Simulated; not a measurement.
A run: FeS2 with a change (tensor shear ε_xy = +0.28 %); PBEsol/PAW, scalar-relativistic without spin-orbit coupling, earlier PAW set.

Input:

Input:
```yaml
crystal:
  lattice:
    - [4.3674645385, 0.0122289007, 0]
    - [0.014932824, 5.3331514455, 0]
    - [0, 0, 3.3444836143]
  atoms:
    - { symbol: Fe, position: [0.5, 0.5, 0.5] }
    - { symbol: Fe, position: [0, 0, 0] }
    - { symbol: S, position: [0.7071841838, 0.874400404, 0.5] }
    - { symbol: S, position: [0.2071841838, 0.625599596, 0] }
    - { symbol: S, position: [0.7928158162, 0.374400404, 0] }
    - { symbol: S, position: [0.2928158162, 0.125599596, 0.5] }
basis: { ecutwfc: 420, ecutrho_ratio: 4, xc_grid: 2, fft_grid_basis: typed }
kpoints: { mp_grid: { grid: [8, 6, 10] } }
hamiltonian:
  xc: pbesol
  dispersion: none
  pseudopotentials: { paw: { folder: ./paw }, kind: paw }
scf: { occupations: { method: fermi_dirac, width: 0.05 }, convergence: { dr2_threshold: 0.0000000006 } }
relax: { f_tol: 0.005, max_steps: 50 }
output: { forces: true, stress: true }
checkpoint: { write: state.ck, write_every: 1000 }
```

Output (explanatory and most iteration lines left out):

```
Relaxation: its limit of steps is 50 (relax.max_steps)
Pseudopotential: Fe, paw, valence charge 16
Pseudopotential: S, paw, valence charge 6
Crystal: 6 atoms, lattice volume = 77.900 Å³
Basis set: ecut = 420 eV, 1529 PW (Γ), exchange–correlation on 60×72×48 points (8 copies of the dense FFT grid, shifted against one another)
Bands: 34, of which v1, the nominal top of the filled ones, is band 28 counted from 1 (27 counted from 0)
Symmetry: 4 space group operations
Space group: P2/m (ITA 10), of the structure as read, at distance tolerance 4.3e-5 Å
k-points: 156 of 480
Functional: x = pbesol(κ = 0.804, μ = 0.12345679012345678), c = pbesol(β = 0.046)
SCF iter   1: F=—  HF=-12451.651055 eV  |F-HF|=—  |Δ(HF+E_count)|=         —  Δρ=2.86e-1  dr2=7.93e1  ethr=3.10e-3  ⟨swp⟩=8.2  Hψ=25603  notcnv=0
SCF iter   2: F=—  HF=-12444.005227 eV  |F-HF|=—  |Δ(HF+E_count)|=    7.65e0  Δρ=1.02e-1  dr2=1.34e1  ethr=3.10e-3  ⟨swp⟩=3.9  Hψ=12619  notcnv=0  defer=79
SCF 1 converged in 12 iterations: F = -12441.569614 eV  dr2 = 2.39e-10
relax step   1: F+E_penalty+E_count = -12441.56961437 eV  Δ(F+E_penalty+E_count) = +0.000e0 eV  max|allowed force component| = 1.814e-2 eV/Å  Δτ_max = 0.0000 Å  (12 SCF iters, accepted)
Crystal: 6 atoms, lattice volume = 77.900 Å³
SCF iter   1: F=—  HF=-12441.569715 eV  |F-HF|=—  |Δ(HF+E_count)|=         —  Δρ=8.72e-5  dr2=8.41e-6  ethr=1.47e-8  ⟨swp⟩=2.0  Hψ=17264  notcnv=0  defer=8
SCF iter   2: F=—  HF=-12441.569641 eV  |F-HF|=—  |Δ(HF+E_count)|=   7.46e-5  Δρ=4.93e-5  dr2=3.53e-6  ethr=1.47e-8  ⟨swp⟩=1.0  Hψ=5296  notcnv=0  defer=8
SCF 2 converged in 6 iterations: F = -12441.569641 eV  dr2 = 6.99e-11
relax step   2: F+E_penalty+E_count = -12441.56964107 eV  Δ(F+E_penalty+E_count) = -2.669e-5 eV  max|allowed force component| = 6.673e-3 eV/Å  Δτ_max = 0.0005 Å  (6 SCF iters, accepted)
Crystal: 6 atoms, lattice volume = 77.900 Å³
SCF iter   1: F=—  HF=-12441.569723 eV  |F-HF|=—  |Δ(HF+E_count)|=         —  Δρ=5.88e-5  dr2=3.68e-6  ethr=9.09e-8  ⟨swp⟩=2.2  Hψ=10905  notcnv=0  defer=8
SCF iter   2: F=—  HF=-12441.569648 eV  |F-HF|=—  |Δ(HF+E_count)|=   7.52e-5  Δρ=3.20e-5  dr2=1.52e-6  ethr=6.56e-9  ⟨swp⟩=2.0  Hψ=8394  notcnv=0  defer=8
SCF 3 converged in 6 iterations: F = -12441.569647 eV  dr2 = 5.05e-11
relax step   3: F+E_penalty+E_count = -12441.56964743 eV  Δ(F+E_penalty+E_count) = -6.364e-6 eV  max|allowed force component| = 2.214e-4 eV/Å  Δτ_max = 0.0004 Å  (6 SCF iters, accepted)
SCF converged after 6 iterations
Free energy (F): -12441.569647 eV
Internal energy: -12441.569639 eV  (E = F + TS)
E sigma→0 (E₀):  -12441.569643 eV
Entropy (-TS):   -0.000009 eV (-0.001 meV/atom)
Fermi energy:    13.667605 eV
--- Forces (eV/Å), atoms counted from 1 ---
  atom   1  Fe     0.00000000     0.00000000     0.00000000
  atom   2  Fe    -0.00000000     0.00000000     0.00000000
  atom   3  S     -0.00001465     0.00008902     0.00000000
  atom   4  S     -0.00022144    -0.00004451     0.00000000
  atom   5  S      0.00022144     0.00004451     0.00000000
  atom   6  S      0.00001465    -0.00008902     0.00000000
--- Stress (GPa, compression-positive) ---
       -0.000291      -0.915081      -0.000000
       -0.915081       0.007858       0.000000
       -0.000000       0.000000       0.009810
  P = ⅓ Tr σ = 0.0058 GPa (0.058 kbar)
--- Relaxed structure (3 steps of the walk, 3 accepted, 0 SCFs on fresh bases) ---
  atoms:
    - { symbol: Fe, position: [0.5, 0.5, 0.49999999999999994] }
    - { symbol: Fe, position: [-1.1584867479195437e-23, 3.388273905765977e-21, 0.0] }
    - { symbol: S, position: [0.7072414164028573, 0.8742427024905983, 0.49999999999999994] }
    - { symbol: S, position: [0.20710311735934475, 0.6254393131949059, 0.0] }
    - { symbol: S, position: [0.792896882640655, 0.37456068680509413, 0.0] }
    - { symbol: S, position: [0.29275858359714274, 0.12575729750940168, 0.49999999999999994] }
```

The cells carry an imposed strain or load. No phonon test of stability was made. The final runs are not spin-polarised. The cell was made from FeS2 (space group Pnnm, No. 58; non-magnetic) by this change: tensor shear ε_xy = +0.28 %.
